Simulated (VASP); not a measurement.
## Ir: energy against strain

Ir (fcc, Fm-3m, 14.081 Å³/atom at rest, cube axes along x, y and z) under a strain ε along a cube axis (axis z), the other axes held. PBEsol in VASP (plane waves, PAW), 480 eV, 20×20×20 Γ-centred mesh, Methfessel-Paxton smearing 0.10 eV; no ions are relaxed, as the one atom of the primitive cell is held in place by symmetry.

Here s stands for strain and y for E less E0.

| strain (%) | E less E0 (meV/atom) |
|---|---|
| -3.00 | ? |
| -1.50 | 6.73 |
| -1.00 | 2.97 |
| -0.50 | 0.74 |
| 0.00 | 0.00 |
| 0.50 | 0.71 |
| 1.00 | 2.81 |
| 1.50 | 6.25 |

Using a parabola, estimate the missing y at s = -3.00 from the other rows, showing the fit.

Least squares gives y = 0.004 - 0.1279·s + 2.8833·s². Residuals (row less fit): 0.047, -0.045, -0.049, -0.004, 0.049, 0.051, -0.050; standard error 0.059 (degrees of freedom: 4). Twice the quadratic coefficient over the volume, 2 × 2.8833 meV × 10⁴ × 0.1602 / 14.081 Å³, is the elastic constant C11 = 656 ± 6 GPa. At the withheld row, y = 0.004 - 0.1279 × (-3.0) + 2.8833 × (-3.0)² = 26.337 meV/atom. The calculation gives 27.71 meV/atom, 1.373 meV/atom above the prediction (5.0 % of the range of y in the table). The row lies outside the fitted rows, so this is an extrapolation. From the scatter of the fitted rows alone, a prediction at this place has a standard error of 0.227 meV/atom, so the miss is 6.0 times that.

One order more, fitted to all 13 runs of the series, follows each within 0.01, so the miss is the next term of a smooth law. In a metal these values are sensitive to mesh and smearing; energies are taken to zero smearing, stresses follow the free energy. Rows are the converged runs of the series near zero and its far end; series whose fitted rows scatter by over a few per cent of the range, as at a crossing or softening among them, aren't shown in this form. Most that stay on the fit to the last digits aren't either.
